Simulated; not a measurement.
Consider PbSe in the rock salt structure (space group Fm-3m, No. 225; a = 6.2178 Å). Axes: x, y, z lie along the cube axes.

The values are results of DFT with PBE, PAW potentials and a 420 eV plane-wave cutoff, no spin-orbit coupling, not measurements.

Strains are applied to the cell and any free atomic positions relax.

One change was made to it. Results:

The pressure (mean of the normal stresses, compression positive) increases by 0.49 GPa to 0.48 GPa; the energy goes up by 1.1 meV/atom.

What was done to the base?
A) uniaxial strain ε_zz = −2.00 %
B) uniaxial strain ε_zz = +3.00 %
C) uniaxial strain ε_zz = +0.50 %
D) uniaxial strain ε_zz = −1.00 %

D, uniaxial strain ε_zz = −1.00 %. For comparison, the pressure in the other runs: uniaxial strain ε_zz = +0.50 % gives -0.24 GPa; uniaxial strain ε_zz = +3.00 % gives -1.19 GPa; uniaxial strain ε_zz = −2.00 % gives 1.03 GPa.

Whether these cells are dynamically stable was not tested.
